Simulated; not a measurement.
# Short convergence ladders for InAs (F-43m, 2 atoms in the cell)

```
CELL_PARAMETERS angstrom
      0.00000     3.02091     3.02091
      3.02091     0.00000     3.02091
      3.02091     3.02091     0.00000
ATOMIC_POSITIONS crystal
  In 0.00000 0.00000 0.00000
  As 0.25000 0.25000 0.25000
```

Base method: LDA (PW92), PAW files made with PBE (plane waves).

Base settings: basis.ecutwfc = 420 eV; kpoints.mp_grid.grid = 7 7 7; hamiltonian.xc = lda; hamiltonian.pseudopotentials = {kind: paw} (the program's default PAW files); scf.occupations.method = fermi_dirac; scf.occupations.width = 0.05 eV.

The count of work is k-points × plane waves × bands × iterations; it is no time. 

**Zone-centre phonons against the cutoff**

In this ladder: phonons.method = dfpt.

The mesh stays at the base's, so the ladder's end is converged at best in this setting alone.

Frequencies are those of the unrelaxed cell, without the LO-TO term of polar crystals.

Only quantities that move along the ladder and can be compared are tabulated.

| basis.ecutwfc | highest zone-centre frequency (cm⁻¹) |
|---|---|
| 210 eV | 222.7 |
| 250 eV | 205.4 |
| 295 eV | 208.9 |
| 355 eV | 210.5 |
| 420 eV | 210.5 |
| 505 eV | 210.5 |
| 630 eV | 210.6 |

Coarsest basis.ecutwfc that holds the highest zone-centre frequency within 2 cm⁻¹ of the last step, with all finer ones: 295 eV; the step before is off by 5.1 cm⁻¹.

**The force threshold of a relaxation**

On InAs (R3m, 2 atoms in the cell): one atom moved by 0.15 angstrom.

In this ladder: relax = atoms. The threshold applies to each Cartesian component of the force, while the table gives the length of the largest force vector, which can therefore exceed the threshold: at 0.1 eV/Å the largest component left is 0.071 eV/Å.

The mesh stays at the base's, so the ladder's end is converged at best in this setting alone.

Only quantities that move along the ladder and can be compared are tabulated.

| relax.f_tol | free energy less the last step's (meV/atom) | largest force left (eV/Å) | relaxation steps |
|---|---|---|---|
| 0.2 eV/Å | 0.53 | 0.1225 | 3 |
| 0.1 eV/Å | 0.53 | 0.1225 | 3 |
| 0.05 eV/Å | 0.00 | 0.0049 | 3 |
| 0.03 eV/Å | 0.00 | 0.0049 | 3 |
| 0.02 eV/Å | 0.00 | 0.0049 | 3 |
| 0.01 eV/Å | 0.00 | 0.0049 | 4 |
| 0.005 eV/Å | 0.00 | 0.0049 | 4 |
| 0.002 eV/Å | 0.00 | 0.0000 | 5 |
| 0.001 eV/Å | 0.00 | 0.0000 | 5 |

Coarsest relax.f_tol that holds the free energy within 0.2 meV/atom of the last step, with all finer ones: 0.05 eV/Å; the step before is off by 0.53 meV/atom.

Coarsest relax.f_tol that holds the largest force left within 0.01 eV/Å of the last step, with all finer ones: 0.05 eV/Å; the step before is off by 0.12 eV/Å.

Two neighbours can agree and both be off: 0.2 eV/Å and 0.1 eV/Å differ by 0.00 meV/atom in the free energy, yet lie about 0.53 meV/atom from the last step.

**The size of a vacancy's supercell**

On InAs (F-43m, 4 atoms in the cell), and larger cells.

Steps: 2 x 1 x 1 supercell, one As atom taken out, nothing relaxed; 2 x 2 x 1 supercell, one As atom taken out, nothing relaxed; and so on, with the mesh thinned in proportion.

Only quantities that move along the ladder and can be compared are tabulated.

```tsv
atoms	energy of the cell with the vacancy less the whole one (holds the removed atom on the program's zero: only its change counts) (eV)	count of work / last
4	4775.558	0.053
8	4775.914	0.13
16	4776.039	0.11
24	4776.267	0.54
36	4776.423	1.0
```

Smallest size that holds the energy of the cell with the vacancy less the whole one (holds the removed atom on the program's zero: only its change counts) within 0.1 eV: not settled: the last two steps still differ by 0.16 eV, over half the tolerance, so the ladder does not show it.

On the base run: the starting cell has typed, rounded lattice constants, without a prior relaxation at this level. Its lattice was rescaled by up to half a per cent. The run gives no clean gap (levels at the Fermi energy touch, overlap or are partly filled at this smearing), which alone does not show that the compound is a metal.

Left out of this page: 1 run of the series stopped by limits of time or memory.

Keys are those of the program.
